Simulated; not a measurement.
Adsorption energy and surface dipole of OH on the 1x1 (110) surface of zinc-blende GaAs (cut with top plane As + Ga), one in a 2x1 cell, started at the site 'top As', worked from the runs' numbers; total energies count from the potentials' own zero.

Level of theory: RPBE, at the PBE geometry (plane waves to 420 eV, PAW).

Set-up: 22 atoms, 8.6 Å thick at the start under the adsorbate (thin: gaps and levels are the slab's own); mesh 3x4x1; 0.01 eV smearing; dipole correction on; single point; no symmetry held, on the structure that PBE left; spin-polarised, ending with about 1.0 μB a cell; orders that need a larger cell were not tried, no spin-orbit, no U, no dispersion correction.

```csv
quantity,value
slab with the adsorbate,-87094.539 eV
"clean slab, same cell and mesh",-86510.509 eV
"reference, H2O(g) − ½ H2(g)",-585.347 eV
area of the cell,46.69 Å²
change of the step from the bottom to the top vacuum level,0.042 eV
```

Problem. What is the adsorption energy against this reference?

Solution. E(slab + adsorbate) − E(slab) − E(reference) = 1.32 eV, so in this state the adsorbate is less stable than in the reference, at a coverage of 2.14 a nm².
